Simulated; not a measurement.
# F on the 1x1 (100) surface of rock-salt HfC (cut with top plane C + Hf), one in a 1x1 cell, started at the site 'top C'

The numbers are results of PBE (plane waves to 420 eV, PAW), not measurements.

Set-up: 9 atoms, 7.0 Å thick at the start under the adsorbate (thin: gaps and levels are the slab's own); mesh 8x8x1; 0.1 eV smearing; dipole correction on; 4 atoms held, the rest relaxed; symmetry of the start imposed; no spin, no spin-orbit, no U, no dispersion correction. At the end it is bonded to C. In PBE this state lies 1.70 eV over the lowest of the starts that converged ('top Hf').

The adsorption energy against ½ F2(g) comes out as -1.20 eV, the work function of the top face is 5.45 eV and the change of the work function comes out as 1.47 eV. The change of the step from the bottom to the top vacuum level, against the clean slab is 1.49 eV, the energy released by relaxation from the start, where F sat closer to C, is 0.85 eV and the height of the binding atom over the mean of the host atoms within 0.3 Å of the top one is 1.722 Å. The nearest host atoms of the binding atom are one C at 1.61 Å and four Hf at 2.96 Å, the largest move of a host atom comes out as 0.07 Å and the cost comes out as around 120 core-seconds (rough).

A negative adsorption energy means that the adsorbate is more stable on the surface than in its reference.
